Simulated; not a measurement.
# Migration barriers: S-vacancy pair in zinc-blende AlP, neutral cell

Defect migration in zinc-blende AlP: S-vacancy pair (S on one host P site, one P site vacant), neutral cell. These are PBE, PAW (plane waves to 420 eV) values and carry that method's errors.

Cell of 64 host sites held at the relaxed PBE lattice; a 2×2×2 k-point mesh shifted by half a step; Fermi-Dirac width 0.01 eV, spin-restricted; finite-size errors left in. Energies are static. The charge state is imposed; whether it is stable for some Fermi level was not computed. Forms of the defect that were not tried may lie lower.

Barriers: single points on a 3×3×3 k-point mesh shifted by half a step at the bands' geometries.

```tsv
Route	Start site over the lowest site run (eV)	Hop (Å)	Forward barrier (eV)	Backward barrier (eV)	Neighbours at the start	Neighbours at the saddle	Saddle order	Forward, on the band's own sampling (eV)
a nearby P atom hops onto the vacant site (S-vacancy distance between ideal sites 3.90 Å throughout)	0.00	3.65	1.80	1.80	Al at 2.38, Al at 2.39, Al at 2.48, Al at 2.59 Å	Al at 2.35, Al at 2.40, Al at 2.45, Al at 2.97 Å	not checked	1.81
```

Paths come from CI-NEB runs.   A further band (a nearby P atom hops onto the vacant site (S-vacancy distance between ideal sites 3.90 → 6.75 Å), 3.69 Å) gave 2.25 eV forward on its own sampling, 2.25 eV above the lowest site run, but a shoulder points to a second hump between its images, so it is not taken as a result. A further band (a nearby P atom hops onto the vacant site (S-vacancy distance between ideal sites 3.90 → 7.79 Å), 3.96 Å) gave 2.16 eV forward on its own sampling, 2.16 eV above the lowest site run, but a shoulder points to a second hump between its images, so it is not taken as a result.

The whole set of runs took about 9 core-hours (a rough figure).
